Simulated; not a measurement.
Consider GaN in the zinc blende structure (space group F-43m, No. 216).

```
CELL_PARAMETERS angstrom
      0.00000     2.27440     2.27440
      2.27440     0.00000     2.27440
      2.27440     2.27440     0.00000
ATOMIC_POSITIONS crystal
  N  0.75000 0.75000 0.75000
  Ga 0.00000 0.00000 0.00000
```

Cartesian axes are those of the cell as printed.

The values are results of PBE, no spin-orbit coupling, earlier PAW set, not measurements.

Base values:

| Item | Result |
|---|---|
| Valence-band top at Γ | 0.00, 0.00, 0.00 eV |
| Volume per atom | 11.77 Å³ |

Now apply this change: tensile biaxial strain of 0.59 % in the plane normal to [001], as in epitaxy on a mismatched substrate; the out-of-plane cell vector and the atoms relax.

**Question.** Estimate the effect on the valence-band top at Γ, volume per atom and energy relative to the base.

**Answer.** The valence-band top at Γ (three highest levels, from the VBM) changes from 0.00, 0.00, 0.00 eV to 0.00, -0.05, -0.05 eV; the volume per atom rises by 0.066 Å³ to 11.83 Å³; the energy grows by 0.6 meV/atom.

The levels and masses belong to the bands next to the band gap. Stability against distortions was not tested. This is not the structure that GaN has at room temperature and ambient pressure.
